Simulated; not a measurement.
**A computed series for VPbO3: response to strain**

Base system: VPbO₃ (space group P4mm, No. 99; a = 3.7982 Å, c = 5.0273 Å; ferromagnetic). Axes: x, y, z lie along a, b, c of the conventional cell.

Strains are applied to the cell and any free atomic positions relax.

Levels (PAW, earlier PAW set): PBE (420 eV, without spin-orbit coupling); PBEsol (420 eV, no spin-orbit coupling).

The base cell above is that of PBE; each level relaxes its own structures.

Notes on the quantities. energy relative to the base: free energy F.

```json
[
 {"case": "isotropic strain −5.70 %", "energy relative to the base, PBE": "+106 meV/atom", "energy relative to the base, PBEsol": "+124 meV/atom"},
 {"case": "isotropic strain −1.25 %", "energy relative to the base, PBE": "+4.1 meV/atom", "energy relative to the base, PBEsol": "[?]"},
 {"case": "isotropic strain −1.13 %", "energy relative to the base, PBE": "+3.3 meV/atom", "energy relative to the base, PBEsol": "+3.9 meV/atom"},
 {"case": "isotropic strain +0.19 %", "energy relative to the base, PBE": "+0.1 meV/atom", "energy relative to the base, PBEsol": "[?]"},
 {"case": "isotropic strain +3.80 %", "energy relative to the base, PBE": "+30 meV/atom", "energy relative to the base, PBEsol": "+36 meV/atom"},
 {"case": "uniaxial strain ε_zz = −1.65 %", "energy relative to the base, PBE": "+0.5 meV/atom", "energy relative to the base, PBEsol": "[?]"},
 {"case": "strain tensor (xx, yy, zz, yz, xz, xy) = (−0.02, −0.01, −0.23, +0.51, +0.40, +0.79) %", "energy relative to the base, PBE": "+1.2 meV/atom", "energy relative to the base, PBEsol": "+1.3 meV/atom"}
]
```

Problem. Complete the table.

Solution. 
- isotropic strain −1.25 %, energy relative to the base, PBEsol: +4.8 meV/atom
- isotropic strain +0.19 %, energy relative to the base, PBEsol: +0.1 meV/atom
- uniaxial strain ε_zz = −1.65 %, energy relative to the base, PBEsol: +0.5 meV/atom

The two levels differ by at most about 18 meV/atom. They put the cases in the same order.

The magnetic state is the one reached from the starting moments; the real material's order can differ, and small cells can't hold many antiferromagnetic ones. Stability against distortions was not tested. No Hubbard U is applied, and correlation can decide whether such a compound is a metal.
